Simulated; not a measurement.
A computed series for BaHCl: pressure series

Take BaHCl (space group P4/nmm, No. 129; a = 4.4002 Å, c = 7.2372 Å) as the base.

Cell and atoms are relaxed at each pressure.

All numbers come from r2SCAN/PAW, no spin-orbit coupling.

```
pressure (GPa)  volume per atom (Å³/atom)
--------------  -------------------------
-2                                 24.903
-1                                 24.059
0                                  23.354
3                                  21.720
7                                  20.185
15                                 18.169
30                                      ?
50                                 14.230
75                                 12.839
```

**Question.** Fit the third-order Birch–Murnaghan form P(V) = (3B₀/2)[(V₀/V)^(7/3) − (V₀/V)^(5/3)]·[1 + (3/4)(B₀′ − 4)((V₀/V)^(2/3) − 1)] (squares taken in P) to the rows shown and predict the withheld row.

**Answer.** Least squares on the printed values gives V₀ = 23.344 Å³/atom, B₀ = 35.6 GPa, B₀′ = 4.2; this predicts 15.968 Å³/atom, and the run gives 15.963 Å³/atom, 0.005 lower.

Load acts through the strain it causes; cell and atoms are relaxed under it. No phonon test of stability was made. No other phases were tried under pressure.
